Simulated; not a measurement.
Worked example: self-consistent single point of Ni₃Se₂ (R32, 5 atoms in the cell) in the unnamed code.

Level of theory: LDA (PW92)+U, PAW files made with PBE (plane waves; the unnamed code).

```yaml
crystal:
  lattice:
    - [2.93861, 1.69661, 2.35543]
    - [-2.93861, 1.69661, 2.35543]
    - [0.00000, -3.39322, 2.35543]
  atoms:
    - { symbol: Ni, position: [0.24677, 0.75323, 0.00000] }
    - { symbol: Ni, position: [0.00000, 0.24677, 0.75323] }
    - { symbol: Ni, position: [0.75323, 0.00000, 0.24677] }
    - { symbol: Se, position: [0.25788, 0.25788, 0.25788] }
    - { symbol: Se, position: [0.74212, 0.74212, 0.74212] }
```

Reference input (self-consistent single point, DFT, LDA (PW92), plane waves, PAW files made with PBE): kpoints.mp_grid.grid = 7 7 7; hamiltonian.xc = lda; hamiltonian.pseudopotentials = {kind: paw} (the program's default PAW files); scf.occupations.method = gaussian; scf.occupations.width = 0.1 eV. This run's input differs from it in these lines:

Unnamed-code input:
```diff
@@ -17,2 +17,6 @@
   pseudopotentials: { paw: { folder: ./paw }, kind: paw }
+  hubbard:
+    sites:
+      - { species: Ni, l: d, u_eff: 3.0 }
+    projectors: ortho-atomic
 scf:
```

The program printed (abridged):

```
SCF iter   1: F=—  HF=-28097.226445 eV  |F-HF|=—  |Δ(HF+E_count)|=         —  Δρ=3.30e-1  dr2=7.02e1  ethr=3.10e-3  ⟨swp⟩=5.3  Hψ=7460  notcnv=0  defer=17
all-band conjugate gradients solve this SCF's bands
preconditioner: auto → Kerker (q_TF=auto, 2.820 Å⁻¹)
SCF iter   2: F=—  HF=-28089.772844 eV  |F-HF|=—  |Δ(HF+E_count)|=    7.45e0  Δρ=2.29e-1  dr2=1.45e1  ethr=3.10e-3  ⟨swp⟩=4.0  Hψ=5894  notcnv=0  defer=142
   [... lines left out ...]
SCF iter  12: F=—  HF=-28084.458073 eV  |F-HF|=—  |Δ(HF+E_count)|=   3.52e-8  Δρ=2.76e-5  dr2=3.22e-7  ethr=1.16e-10  ⟨swp⟩=11.8  Hψ=12294  notcnv=0
SCF iter  13: F=-28084.458073 eV  HF=-28084.458073 eV  |F-HF|=1.19e-8  |Δ(HF+E_count)|=   5.48e-8  Δρ=5.42e-6  dr2=1.37e-8  ethr=1.16e-10  ⟨swp⟩=3.1  Hψ=9415  notcnv=0
the last iteration of the SCF fills more bands at one k-point than at another …
SCF 1 converged in 13 iterations: F = -28084.458073 eV  dr2 = 1.37e-8
Free energy (F): -28084.458073 eV
Internal energy: -28084.451125 eV  (E = F + TS)
E sigma→0 (E₀):  -28084.454599 eV
Entropy (-TS):   -0.006947 eV (-1.389 meV/atom)
Fermi energy:    14.245616 eV
--- Forces (eV/Å), atoms counted from 1 ---
  atom   1  Ni     0.05640005     0.00000000     0.00000000
  atom   2  Ni    -0.02820003     0.04884388     0.00000000
  atom   3  Ni    -0.02820003    -0.04884388    -0.00000000
  atom   4  Se     0.00000000     0.00000000    -0.02960981
  atom   5  Se     0.00000000    -0.00000000     0.02960981
--- Stress (GPa, compression-positive) ---
       -0.877006       0.000000       0.000000
        0.000000      -0.877006       0.000000
        0.000000       0.000000      -1.351273
  P = ⅓ Tr σ = -1.0351 GPa (-10.351 kbar)
  The stress holds the Pulay correction. Without it, at fixed plane waves, as pw.x and ABINIT print it: P = -1.1086 GPa
Occupation matrices written to occupation_matrices
```

The run converged in 13 iterations. Against the reference run the pressure goes from 0.33 to -1.04 GPa and the largest force goes from 0.195 to 0.056 eV/Å.

The starting cell comes from a database of computed structures (which also holds hypothetical and non-ambient phases and stackings), without a prior relaxation at this level. Its lattice was rescaled by a random factor within 2.5 % of one. Spin polarisation is off, so a magnetic state, if there is one, cannot be reached. The U value is a test value, and with U on an open shell several self-consistent states can exist. The unnamed code's pressure includes its estimate of the finite-basis (Pulay) stress.
